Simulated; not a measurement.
Start of a relaxation of (Ag,Cu)I alloy cell AgCuI2 (wurtzite start), prepared with a machine-learned potential:

```yaml
crystal:
  lattice:
    - [-4.47462, 0.00752, -7.32357]
    - [4.47314, -0.00733, -7.32266]
    - [4.48674, -7.77700, 0.00056]
  atoms:
    - { symbol: Cu, position: [0.91298, 0.58939, 0.32856] }
    - { symbol: Cu, position: [0.41060, 0.07872, 0.32491] }
    - { symbol: Ag, position: [0.91969, 0.57161, 0.83665] }
    - { symbol: Ag, position: [0.41934, 0.08514, 0.84314] }
    - { symbol: Cu, position: [0.83560, 0.15605, 0.17571] }
    - { symbol: Ag, position: [0.33392, 0.66265, 0.17732] }
    - { symbol: Ag, position: [0.82661, 0.17689, 0.66176] }
    - { symbol: Cu, position: [0.32999, 0.66782, 0.65376] }
    - { symbol: I, position: [0.74731, 0.39634, 0.32091] }
    - { symbol: I, position: [0.22015, 0.91061, 0.33827] }
    - { symbol: I, position: [0.70789, 0.39242, 0.84940] }
    - { symbol: I, position: [0.23571, 0.87895, 0.82542] }
    - { symbol: I, position: [0.14978, 0.46020, 0.18618] }
    - { symbol: I, position: [0.65933, 0.97283, 0.18963] }
    - { symbol: I, position: [0.14058, 0.49773, 0.64310] }
    - { symbol: I, position: [0.63053, 0.98263, 0.64528] }
```

The numbers are results of r2SCAN (plane waves to 500 eV, PAW), not measurements. No spin–orbit coupling. Its k-point mesh 5×5×4, Fermi–Dirac width 0.01 eV.

Held fixed: nothing of the cell; free forces relaxed under 0.03 eV/Å.

Task: What does it relax into, and how much energy is released?

Result: The energy falls by 0.039 eV, and the end has space group P1.

```yaml
crystal:
  lattice:
    - [-4.43494, 0.01557, -7.28246]
    - [4.41968, -0.02416, -7.27315]
    - [4.46171, -7.75101, 0.00011]
  atoms:
    - { symbol: Cu, position: [0.91741, 0.58921, 0.32881] }
    - { symbol: Cu, position: [0.41189, 0.07829, 0.32897] }
    - { symbol: Ag, position: [0.91837, 0.56890, 0.83449] }
    - { symbol: Ag, position: [0.42048, 0.08275, 0.84298] }
    - { symbol: Cu, position: [0.83426, 0.16022, 0.17644] }
    - { symbol: Ag, position: [0.33351, 0.66350, 0.17476] }
    - { symbol: Ag, position: [0.82523, 0.17563, 0.66012] }
    - { symbol: Cu, position: [0.32880, 0.66889, 0.65683] }
    - { symbol: I, position: [0.74835, 0.39972, 0.32299] }
    - { symbol: I, position: [0.22191, 0.90788, 0.34071] }
    - { symbol: I, position: [0.70785, 0.38960, 0.84749] }
    - { symbol: I, position: [0.23452, 0.88029, 0.82554] }
    - { symbol: I, position: [0.14809, 0.46163, 0.18132] }
    - { symbol: I, position: [0.65720, 0.97503, 0.18822] }
    - { symbol: I, position: [0.14128, 0.49701, 0.64407] }
    - { symbol: I, position: [0.63085, 0.98146, 0.64627] }
```
